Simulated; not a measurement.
For ZnS (P6₃mc, No. 186, 16 atoms in the cell; start COD 9000086; 8H stacking polytype, with eight Zn–S double layers along c), PBE-D3(BJ) (plane waves, PAW) gives:

lattice constant a: 3.799 Å
c axis length: 24.854 Å
cohesive energy: 3.21 eV/atom

Q: What does r²SCAN (PAW) give for the same quantities?

A: 
- lattice constant a: 3.809 Å (grows by 0.3 %)
- lattice parameter c: 24.912 Å (goes up by 0.2 %)
- cohesive energy: 3.19 eV/atom (is nearly the same)

Changes are worked out from the printed values.

Unless a cell is named, each level is at its own relaxed cell (PBE-D3(BJ) 19.42, r²SCAN 19.57 Å³/atom).

Caveats: the relaxation could not lower the start's symmetry, so the cell can be a saddle point above a distorted one (PBE-D3(BJ), r²SCAN). The program's density-functional and Hartree–Fock values are scalar-relativistic unless marked +SOC, with PAW data made under PBE.
